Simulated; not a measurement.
Mg under a change: pressure 5 GPa

The parent structure is Mg in the hcp (Mg type) structure (space group P6_3/mmc, No. 194; a = 3.186 Å, c = 5.224 Å).

Perturbation: a hydrostatic pressure of 5 GPa.

Level of theory: PBE, PAW, 420 eV (scalar-relativistic without spin-orbit coupling). k-mesh 17×17×9 (Γ-centred); smearing 0.05 eV (Fermi–Dirac).

```tsv
quantity	base	changed	shift
volume per atom	22.97 Å³	20.55 Å³	-2.42 Å³
density	1.76 g/cm³	1.96 g/cm³	+0.207 g/cm³
lattice parameter a	318.6 pm	307.4 pm	-11.27 pm
c/a ratio	1.639	1.634	-0.005
enthalpy H = E + PV relative to the base's energy	–	+0.68 eV/atom	–
band gap	zero	zero	–
```

Final structure:

```xyz
2
Lattice="3.0737 0.0000 0.0000 -1.5369 2.6619 0.0000 0.0000 0.0000 5.0228" Properties=species:S:1:pos:R:3 pbc="T T T"
Mg     0.0000     1.7746     3.7671
Mg     1.5369     0.8873     1.2557
```

Cost of the whole job for the changed cell (relaxation, final SCF and bands): very roughly 21 core-seconds.

Load acts through the strain it causes; cell and atoms are relaxed under it. No phonon test of stability was made. Competing high-pressure phases were not computed. The c/a ratio of Mg is soft and only one k-mesh was run, so the small shift in c/a may lie within the mesh's error and doesn't show a trend with pressure.
